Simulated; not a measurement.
# A computed series for MgSe: response to strain

Take MgSe in the rock salt structure (space group Fm-3m, No. 225; a = 5.5083 Å) as the base. Axes: x, y, z lie along the cube axes.

Strains are applied to the cell and any free atomic positions relax; under biaxial strain the out-of-plane vector relaxes too; under stress the whole cell relaxes.

Computed with plane-wave PAW DFT at the PBE level (unnamed code 420 eV), without spin-orbit coupling, earlier PAW set.

Candidates:
(a) uniaxial strain ε_yy = +5.98 %
(b) uniaxial stress, 5 GPa compression along z
(c) biaxial strain +0.69 %, plane normal [110], relaxed out of plane
(d) isotropic strain +2.22 %

Base values:

The band gap comes out as 1.77 eV.

Q: Order them by band gap, highest first.

A: (c) biaxial strain +0.69 %, plane normal [110], relaxed out of plane (1.71 eV), (d) isotropic strain +2.22 % (1.66 eV), (b) uniaxial stress, 5 GPa compression along z (1.60 eV), (a) uniaxial strain ε_yy = +5.98 % (1.46 eV)

A biaxial case was relaxed in a doubled cell and then solved in the primitive one. Gaps are read on the SCF mesh and a high-symmetry path. Stability under load was not tested beyond the relaxation.
